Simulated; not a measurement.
End structure of HF on the 1x1 (0001) surface of hcp Ru, one in a 2x2 cell, started at the site 'top Ru':

```
CELL_PARAMETERS angstrom
      5.44280     0.00000     0.00000
     -2.72140     4.71360     0.00000
      0.00000     0.00000    25.50000
ATOMIC_POSITIONS crystal
  Ru 0.33333 0.16667 0.37633
  Ru 0.33333 0.66667 0.37633
  Ru 0.83333 0.16667 0.37633
  Ru 0.83333 0.66667 0.37633
  Ru 0.16667 0.33333 0.45766
  Ru 0.16667 0.83333 0.45766
  Ru 0.66667 0.33333 0.45766
  Ru 0.66667 0.83333 0.45766
  Ru 0.33392 0.16641 0.54159
  Ru 0.33377 0.66794 0.54150
  Ru 0.83248 0.16651 0.54151
  Ru 0.83353 0.66677 0.54084
  Ru 0.16528 0.33522 0.62264
  Ru 0.16706 0.83234 0.62208
  Ru 0.66837 0.33327 0.62206
  Ru 0.66675 0.83362 0.62205
  F  0.21267 0.29868 0.72213
  H  0.30937 0.20840 0.70733
```

Model: 18-atom slab, 6.3 Å thick at the start under the adsorbate (thin: gaps and levels are the slab's own), 6x6x1 mesh, Fermi-Dirac 0.1 eV, dipole correction, 8 atoms held, the rest relaxed; no symmetry held; no spin, no spin-orbit, no U. At the end no host atom lies within bonding distance. In D3-corrected PBE it is, or lies within 0.03 eV of, the lowest of the starts that converged.

A negative adsorption energy means that the adsorbate is more stable on the surface than in its reference.

Question: Predict the change of the step from the bottom to the top vacuum level, against the clean slab from PBE with D3(BJ) dispersion.

Answer: 0.43 eV

Question: Predict the work function of the top face from PBE with D3(BJ) dispersion.

Answer: 5.42 eV

Question: What adsorption energy against HF(g) does PBE with D3(BJ) dispersion give?

Answer: -0.28 eV

Question: What change of the work function does PBE with D3(BJ) dispersion give?

Answer: 0.42 eV
